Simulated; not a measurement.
**CdSe: response to strain**

Take CdSe in the zinc blende structure (space group F-43m, No. 216; a = 6.0818 Å) as the base. Axes: x, y, z lie along the cube axes.

Strains are applied to the cell and any free atomic positions relax.

Level of theory: PBEsol (PAW, no spin-orbit coupling).

Candidates:
(a) isotropic strain +1.21 %
(b) uniaxial strain ε_zz = −3.18 %
(c) uniaxial strain ε_zz = +1.55 %

Before the change:

- Band gap = 0.48 eV

Q: Order them by band gap, highest first.

A: (b) uniaxial strain ε_zz = −3.18 % (0.48 eV), (c) uniaxial strain ε_zz = +1.55 % (0.43 eV), (a) isotropic strain +1.21 % (0.41 eV)

No phonon test of stability was made.
